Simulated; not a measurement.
The reference is ZnSe in the zinc blende structure (space group F-43m, No. 216; a = 5.733 Å). Axes: x, y, z lie along the cube axes.

(Cell as relaxed with PBE.)

Levels (PAW, earlier PAW set): PBE (420 eV, spin-orbit coupling left out); r2SCAN (500 eV, no SOC).

Each level relaxes its own structure.

| base | PBE | r2SCAN |
|---|---|---|
| volume per atom | 23.55 Å³ | 22.74 Å³ |
| lattice parameter a | 573.3 pm | 566.6 pm |
| band gap | 1.15 eV | 1.86 eV |

One thing is altered: the symmetric strain tensor [-0.0091 0.0029 -0.0041; 0.0029 -0.0117 0.0212; -0.0041 0.0212 0.0080]; the atoms relax in the strained cell.

```json
[
 {"quantity": "gap character", "PBE": "direct at Γ", "r2SCAN": "direct at Γ"},
 {"quantity": "shift of the gap caused by the change", "PBE": "-0.09 eV", "r2SCAN": "-0.10 eV"},
 {"quantity": "energy relative to the base (free energy F)", "PBE": "+6.5 meV/atom", "r2SCAN": "+7.0 meV/atom"}
]
```

PBE's energy relative to the base lies 0.5 meV/atom below r2SCAN's; the two agree on the gap character. Neither level is exact; r2SCAN is the comparison here, not a measurement.

No phonon test of stability was made. Labels are those of the standard path for the cell's own space group.
